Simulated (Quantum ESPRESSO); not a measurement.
# Refining one setting for a sheet of PtSe2 (3 atoms in the cell)

```
PtSe2
1.0
    3.66767     0.00000     0.00000
   -1.83384     3.17630     0.00000
    0.00000     0.00000    16.98204
Pt Se
1 2
Direct
  0.00000   0.00000   0.50000
  0.33333   0.66667   0.58780
  0.66667   0.33333   0.41220
```

Method of the run: PBE, PseudoDojo standard norm-conserving (PBE) pseudopotentials (plane waves; Quantum ESPRESSO).

The starting cell was generated: these elements placed on a structure prototype, without a prior relaxation; it need not be a known phase or ordering of this composition. Spin-orbit coupling is off. In the base run, forces exceed 1 eV/Å. Another mesh or the band path of this cell gives a smaller gap, so this value is not converged in the mesh.

Held fixed: ecutwfc = 90 Ry; occupations = smearing; smearing = methfessel-paxton; degauss = 0.0036749 Ry; potentials = {Pt: Pt.upf, Se: Se.upf}; conv_thr = 1e-11 Ry; mixing_beta = 0.4.

ΔF is the free energy per atom less that of the last row (automatic 25 25 1 0 0 0).

```tsv
K_POINTS	ΔF (meV/atom)	largest force (eV/Å)	gap on the mesh (eV)	k-points	plane waves
automatic 1 1 1 0 0 0	1768.8	0.078	–	1	19321
automatic 2 2 1 0 0 0	-112.3	2.415	–	2	19321
automatic 3 3 1 0 0 0	-22.4	1.461	1.248	3	19321
automatic 4 4 1 0 0 0	19.9	1.449	0.867	4	19321
automatic 5 5 1 0 0 0	13.4	1.436	0.950	5	19321
automatic 6 6 1 0 0 0	1.61	1.414	1.155	7	19321
automatic 7 7 1 0 0 0	-0.99	1.408	0.995	8	19321
automatic 8 8 1 0 0 0	-0.30	1.407	0.890	10	19321
automatic 10 10 1 0 0 0	0.14	1.407	0.958	14	19321
automatic 11 11 1 0 0 0	0.02	1.406	0.941	16	19321
automatic 14 14 1 0 0 0	0.00	1.406	0.906	24	19326
automatic 16 16 1 0 0 0	0.00	1.406	0.887	30	19333
automatic 20 20 1 0 0 0	0.00	1.406	0.888	44	19327
automatic 25 25 1 0 0 0	0.00	1.406	0.879	65	19321
```

Energy within 10 meV/atom of the last row: from K_POINTS = automatic 6 6 1 0 0 0 on; the one before it is off by 13 meV/atom.

Largest force within 0.02 eV/Å of the last row: from K_POINTS = automatic 6 6 1 0 0 0 on; the one before it is off by 0.030 eV/Å. The value it settles on is 1.406 eV/Å at this level of theory and with the other settings as held.

Gaps are taken between levels on the mesh.
